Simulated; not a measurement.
# C: response to strain

The parent structure is C in the diamond structure (space group Fd-3m, No. 227; a = 3.572 Å). Axes: x, y, z lie along the cube axes.

Strains are applied to the cell and any free atomic positions relax.

Calculations: Kohn–Sham DFT with the PBE functional, run with PAW and 420 eV plane waves, scalar-relativistic without spin-orbit coupling.

Notes on the quantities. energy relative to the base: free energy F.

```tsv
variant	gap character	energy relative to the base	smallest direct gap
base	–	0 meV/atom	5.58 eV
tensor shear ε_xy = +0.29 %	indirect, Γ → Γ–X (75 % along)	+0.3 meV/atom	5.49 eV
tensor shear ε_xy = +1.71 %	indirect, Γ → Γ–X (75 % along)	+12 meV/atom	?
tensor shear ε_xy = +0.57 %	indirect, Γ → Γ–X (75 % along)	+1.3 meV/atom	5.41 eV
tensor shear ε_xy = +1.14 %	indirect, Γ → Γ–X (75 % along)	?	5.23 eV
tensor shear ε_xy = +0.86 %	indirect, Γ → Γ–X (75 % along)	+2.9 meV/atom	?
tensor shear ε_xy = +1.43 %	indirect, Γ → Γ–X (75 % along)	+8.1 meV/atom	5.14 eV
tensor shear ε_xy = +2.00 %	indirect, Γ → Γ–X (88 % along)	+16 meV/atom	?
```

Q: What belongs in the blanks?

A: 
- tensor shear ε_xy = +1.71 %, smallest direct gap: 5.05 eV
- tensor shear ε_xy = +1.14 %, energy relative to the base: +5.2 meV/atom
- tensor shear ε_xy = +0.86 %, smallest direct gap: 5.32 eV
- tensor shear ε_xy = +2.00 %, smallest direct gap: 4.96 eV

Whether these cells are dynamically stable was not tested. k-point labels follow each cell's own Brillouin zone.
